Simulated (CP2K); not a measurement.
# Several settings converged on a (111) slab of Mg2Si (cut from a parent of space group no. 225; 6 atoms in the cell)

```yaml
crystal:
  lattice:
    - [4.47666, 0.00000, 0.00000]
    - [2.23833, 3.87690, 0.00000]
    - [0.00000, 0.00000, 19.48280]
  atoms:
    - { symbol: Mg, position: [0.66667, 0.66667, 0.35929] }
    - { symbol: Mg, position: [0.33333, 0.33333, 0.45310] }
    - { symbol: Mg, position: [0.00000, 0.00000, 0.54690] }
    - { symbol: Mg, position: [0.66667, 0.66667, 0.64071] }
    - { symbol: Si, position: [0.00000, 0.00000, 0.40619] }
    - { symbol: Si, position: [0.33333, 0.33333, 0.59381] }
```

Base method: LDA (Pade form), GPW, DZVP-MOLOPT-SR-GTH basis, GTH-PADE potentials (GTH_POTENTIALS) (CP2K).

Base settings: CUTOFF = 1000 Ry; REL_CUTOFF = 50 Ry; SMEAR/METHOD = FERMI_DIRAC; ELECTRONIC_TEMPERATURE = 116.05 K; KPOINTS/SCHEME = MONKHORST-PACK 3 3 1; XC_FUNCTIONAL = PADE; Mg/BASIS_SET = DZVP-MOLOPT-SR-GTH-q10; Mg/POTENTIAL = GTH-PADE-q10; Si/BASIS_SET = DZVP-MOLOPT-SR-GTH-q4; Si/POTENTIAL = GTH-PADE-q4.

Core times come from one kind of shared machine, to one figure; runs under 30 s give none.

**The k-point mesh**

Moved along: GAMMA_CENTERED. The cutoff stays at 1000 Ry, where the forces are not converged in the density grid (see the last ladder); the differences below show the effect of the mesh alone.

Only quantities that move along the ladder and can be compared are tabulated.

| KPOINTS/SCHEME | free energy less the last step's (meV/atom) | largest difference of a force vector from the last step's (eV/Å) | gap on the mesh (eV) |
|---|---|---|---|
| MONKHORST-PACK 2 2 1 | 352.98 | 0.441 | 0.564 |
| MONKHORST-PACK 3 3 1 | 117.81 | 0.094 | 0.452 |
| MONKHORST-PACK 5 5 1 | 12.53 | 0.020 | 0.511 |
| MONKHORST-PACK 7 7 1 | 2.52 | 0.008 | 0.582 |
| MONKHORST-PACK 10 10 1 | 0.28 | 0.002 | 0.526 |
| MONKHORST-PACK 14 14 1 | 0.02 | 0.000 | 0.510 |
| MONKHORST-PACK 16 16 1 | 0.00 | 0.000 | 0.504 |

Coarsest KPOINTS/SCHEME that holds the free energy within 5 meV/atom of the last step, with all finer ones: MONKHORST-PACK 7 7 1; the step before is off by 13 meV/atom.

Coarsest KPOINTS/SCHEME that holds the forces within 0.005 eV/Å of the last step, with all finer ones: MONKHORST-PACK 10 10 1; the step before is off by 0.008 eV/Å.

The gap on the mesh jumps up and down from mesh to mesh; it is no smooth measure of convergence.

**The vacuum**

The mesh stays at the base's, so the ladder's end is converged at best in this setting alone.

Only quantities that move along the ladder and can be compared are tabulated; forces are left out, as grid noise moves with the cell.

| vacuum between outermost atoms (Å) | free energy less the last step's (meV/atom) | core time / last (rough) |
|---|---|---|
| 3.0 | -60.98 | 0.5 |
| 5.0 | 12.26 | 0.4 |
| 7.0 | 3.71 | 0.5 |
| 10.0 | 0.28 | 0.7 |
| 14.0 | 0.00 | 1 |

Grid noise can move the free energy with the cell too, and the cutoff ladder below shows shifts of 2 to 8 meV/atom. The large change at 3.0 Å is clear, but a tolerance of 1 meV/atom can't be judged from these rows.

**The cutoff of the density grid**

The mesh stays at the base's, so the ladder's end is converged at best in this setting alone.

Only quantities that move along the ladder and can be compared are tabulated.

| CUTOFF | free energy less the last step's (meV/atom) | largest difference of a force vector from the last step's (eV/Å) | core time / last (rough) |
|---|---|---|---|
| 600 Ry | -2.04 | 0.046 | 0.4 |
| 700 Ry | -8.41 | 0.148 | 0.4 |
| 1000 Ry | -1.82 | 0.249 | 0.5 |
| 1200 Ry | 0.00 | 0.000 | 1 |

Coarsest CUTOFF that holds the forces within 0.02 eV/Å: not settled: the last two steps still differ by 0.25 eV/Å, over half the tolerance, so the ladder does not show it.

The free energy doesn't settle smoothly either: 700 Ry lies further from the last step than 600 Ry does, so the small difference at 1000 Ry is no proof of convergence.

On the base run: the starting cell has typed, rounded lattice constants, without a prior relaxation at this level. The slab is cut from that crystal, and its faces are unrelaxed. Its lattice was rescaled by up to half a per cent. Spin polarisation is off, though cut faces can carry moments; a gap of a slab can lie between surface states. Values carry the incompleteness of an atom-centred basis.

Left out of this page: 1 run of the series stopped by limits of time or memory; 1 run of the series failed or unconverged; 1 run of the series unsound by tests on forces, stress, charge or solver warnings.
